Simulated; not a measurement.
A structure of fcc Pt (1 1 1) on 3C silicon carbide (1 1 1) (film strained to the substrate, faces as cut) off equilibrium:

```
CELL_PARAMETERS angstrom
      5.36438     0.00000     0.00083
     -2.68219     4.64569     0.00222
      0.89816    -0.75941    25.88501
ATOMIC_POSITIONS crystal
  C  0.99672 0.54685 0.03726
  C  0.63390 0.82190 0.03820
  C  0.35890 0.18433 0.03808
  C  0.98825 0.87196 0.13599
  C  0.65727 0.20412 0.13598
  C  0.31909 0.53489 0.13601
  C  0.97991 0.22078 0.23276
  C  0.64658 0.55412 0.23269
  C  0.31354 0.88762 0.23260
  C  0.97073 0.57122 0.33011
  C  0.63677 0.90445 0.33008
  C  0.30354 0.23772 0.33009
  C  0.95676 0.91580 0.42755
  C  0.62599 0.25522 0.42763
  C  0.29592 0.58582 0.42754
  C  0.94799 0.25997 0.52202
  C  0.61472 0.59913 0.53007
  C  0.28583 0.93524 0.52227
  Si 0.99057 0.53666 0.10986
  Si 0.65324 0.86228 0.11047
  Si 0.32768 0.19948 0.11039
  Si 0.98209 0.88356 0.20865
  Si 0.64931 0.21716 0.20861
  Si 0.31507 0.54986 0.20864
  Si 0.97241 0.23379 0.30580
  Si 0.63951 0.56723 0.30581
  Si 0.30588 0.90072 0.30568
  Si 0.96300 0.58189 0.40329
  Si 0.62886 0.91694 0.40324
  Si 0.29374 0.24700 0.40324
  Si 0.94365 0.91979 0.50064
  Si 0.61767 0.26885 0.50070
  Si 0.29290 0.59457 0.50031
  Si 0.97732 0.34959 0.59268
  Si 0.70222 0.60610 0.60518
  Si 0.23056 0.85996 0.59245
  Pt 0.56387 0.15155 0.65299
  Pt 0.02546 0.07476 0.65308
  Pt 0.51442 0.61835 0.68838
  Pt 0.03133 0.61952 0.69497
  Pt 0.18523 0.47200 0.78437
  Pt 0.68244 0.47239 0.78268
  Pt 0.18585 0.97616 0.78042
  Pt 0.68616 0.97505 0.77621
  Pt 0.84431 0.82291 0.87335
  Pt 0.34669 0.82249 0.87342
  Pt 0.84548 0.32112 0.87533
  Pt 0.34343 0.31940 0.87713
  Pt 0.51191 0.16932 0.97104
  Pt 0.99792 0.18080 0.02050
  Pt 0.49196 0.65991 0.97121
  Pt 0.00152 0.68039 0.96960
```

Level of theory: PBE (plane waves to 420 eV, PAW). Scalar-relativistic, without spin–orbit coupling; the runs are not spin-polarised. Its k-point mesh 6×6×1, Fermi–Dirac width 0.05 eV.

### Question
What forces act on the atoms (eV/Å, in the order given), and what is the pressure?

### Answer
| atom | Fx | Fy | Fz |
|---|---|---|---|
| C1 | 0.413 | -0.659 | 0.241 |
| C2 | 0.364 | 0.778 | 0.283 |
| C3 | -0.837 | 0.016 | 0.334 |
| C4 | 0.008 | -0.025 | -0.658 |
| C5 | -0.040 | 0.012 | -0.654 |
| C6 | 0.028 | 0.042 | -0.648 |
| C7 | -0.010 | 0.001 | 0.255 |
| C8 | -0.019 | 0.007 | 0.087 |
| C9 | -0.028 | 0.002 | 0.081 |
| C10 | 0.026 | -0.018 | 0.094 |
| C11 | -0.036 | 0.054 | 0.097 |
| C12 | -0.034 | -0.084 | 0.092 |
| C13 | -0.038 | -0.003 | 0.042 |
| C14 | 0.000 | -0.027 | 0.025 |
| C15 | 0.055 | -0.035 | -0.081 |
| C16 | -0.118 | 0.355 | 0.154 |
| C17 | 0.331 | -0.054 | -0.101 |
| C18 | -0.193 | -0.388 | 0.072 |
| Si19 | -0.065 | 0.121 | 0.613 |
| Si20 | -0.076 | -0.133 | 0.536 |
| Si21 | 0.139 | -0.007 | 0.543 |
| Si22 | -0.043 | 0.091 | -0.039 |
| Si23 | 0.112 | -0.021 | -0.023 |
| Si24 | -0.072 | -0.104 | -0.031 |
| Si25 | 0.025 | -0.015 | -0.096 |
| Si26 | -0.014 | -0.019 | 0.026 |
| Si27 | 0.033 | -0.026 | -0.018 |
| Si28 | -0.034 | -0.009 | -0.122 |
| Si29 | 0.039 | -0.096 | -0.108 |
| Si30 | 0.057 | 0.080 | -0.111 |
| Si31 | 0.289 | 0.384 | 0.059 |
| Si32 | 0.322 | -0.323 | 0.058 |
| Si33 | -0.483 | -0.012 | 0.133 |
| Si34 | 0.143 | 0.209 | 0.431 |
| Si35 | -0.798 | 0.014 | -0.241 |
| Si36 | 0.205 | -0.110 | 0.531 |
| Pt37 | 0.117 | -0.213 | -0.532 |
| Pt38 | 0.082 | 0.197 | -0.503 |
| Pt39 | -0.105 | 0.065 | 0.325 |
| Pt40 | 0.266 | 0.034 | 0.852 |
| Pt41 | -0.060 | -0.083 | -0.558 |
| Pt42 | 0.099 | -0.123 | -0.481 |
| Pt43 | 0.048 | -0.021 | -0.183 |
| Pt44 | -0.067 | 0.099 | -0.100 |
| Pt45 | 0.112 | 0.113 | 0.626 |
| Pt46 | 0.040 | 0.062 | 0.582 |
| Pt47 | 0.025 | -0.209 | 0.291 |
| Pt48 | -0.200 | 0.087 | 0.099 |
| Pt49 | 0.079 | -0.005 | -0.342 |
| Pt50 | 0.011 | -0.011 | -1.429 |
| Pt51 | 0.027 | -0.104 | -0.341 |
| Pt52 | -0.125 | 0.116 | -0.160 |

Pressure: 3.36 GPa.
